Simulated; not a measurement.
Consider a periodic stack without vacuum, hcp Ti (0 0 1) on alpha cristobalite (1 0 1) (film strained to the substrate, started from cuts of the bulks and a machine-learned relaxation): substrate slab Si14O28, film Ti24, surface cells [[0, 1], [-1, 0]] and [[-3, 0], [-1, -2]], film strained by -1.0 and -0.1 %, outermost planes OSi/OSi and Ti/Ti as cut, which need not be the usual terminations and can put a slab off its formula. Its start:

```xyz
66
Lattice="8.7310 0.0000 -0.0504 0.0000 5.0831 0.0111 -0.1452 0.0549 23.4217" Properties=species:S:1:pos:R:3 pbc="T T T"
Si     8.0048     3.9952     1.6969
Si     4.1537     0.9016     1.4528
Si     4.1023     1.5160     4.5372
Si     2.2038     3.6675     0.6913
O      0.7928     3.3826     1.6111
O      6.8270     3.1653     0.8639
O      4.5687     1.4091     2.9838
O      7.8922     0.3615     0.8839
O      3.1321     4.6642     1.7124
O      7.6504     4.0570     3.2805
O      3.0166     2.1209     0.9679
O      2.5187     1.1816     4.6727
Si     5.2622     4.0555     5.9635
Si     1.1340     1.1470     5.5099
Si     1.0062     1.4992     8.6421
Si     8.1351     3.6824     4.7970
O      6.8363     3.6921     5.7723
O      4.3461     3.0185     5.1147
O      1.4462     1.4620     7.0776
O      4.9887     0.4833     5.4312
O      0.5004     4.7440     5.3877
O      4.8840     4.0039     7.5430
O      8.8065     2.2055     4.8213
O      8.1433     1.1606     8.6744
Si     2.1573     4.0306    10.1092
Si     6.9001     1.1410     9.7203
Si     6.9340     1.5500    12.7193
Si     5.1496     3.6977     9.1163
O      3.7488     3.7448     9.9271
O      1.2757     2.9914     9.2178
O      7.5146     1.5101    11.2004
O      1.8562     0.4457     9.5369
O      6.2142     4.7524     9.7567
O      1.7281     3.8862    11.6740
O      5.7692     2.2078     9.2730
O      5.3211     1.3519    12.5775
Si     4.1574     1.0275    13.7481
Si     2.2395     3.5951    13.2340
O      7.3099     2.8846    13.6103
O      7.6751     0.4377    13.6958
O      3.7137     4.4933    13.3113
O      2.8264     1.9705    13.1781
Ti     5.5752     1.6908    15.6812
Ti     2.3555     1.8041    15.4785
Ti     3.9878     4.1412    15.5203
Ti    -0.3952     1.7988    15.2424
Ti     1.0313     4.3417    15.3190
Ti     6.8594     4.2430    14.9868
Ti     4.0471     2.5809    17.8145
Ti     1.0891     2.6191    17.7031
Ti     2.5909     0.0540    17.6856
Ti     6.9843     2.6708    17.7893
Ti    -0.3980     0.1151    17.5990
Ti     5.5257     0.0051    17.8540
Ti     5.5227     1.5587    20.3599
Ti     2.6876     1.7170    19.9994
Ti     4.1968     4.1273    20.2138
Ti    -0.3586     1.6918    20.0762
Ti     1.1691     4.3605    20.0271
Ti     7.0508     4.2268    20.3668
Ti     4.2022     2.5997    22.6287
Ti     1.2206     2.5987    22.0362
Ti     2.9012     0.1436    22.2535
Ti     7.0563     2.5036    22.4744
Ti    -0.0450     0.0705    22.5962
Ti     5.8082    -0.0454    23.2865
```

The start was prepared with a machine-learned potential, and the result is one local minimum, with the in-plane cell held and forces under 0.04 eV/Å; the film can end far from its bulk form.

All values below come from PBE (plane waves to 420 eV, PAW). Spin–orbit coupling is left out; the runs are not spin-polarised; PBE gaps are too small against experiment. Its k-point mesh 3×5×1, Fermi–Dirac width 0.05 eV.

Q: Predict the relaxed interface.

A: 
| Item | Result |
|---|---|
| interface area | 44.4 Å² |
| period | 22.78 Å |
| gaps between the outermost planes at the two interfaces | 1.14 and 1.13 Å |
| Si–Ti contacts across the interfaces within 1.22 times the sum of covalent radii | 18, mean 2.87 Å |
| O–Ti contacts across the interfaces within 1.22 times the sum of covalent radii | 14, mean 2.20 Å |
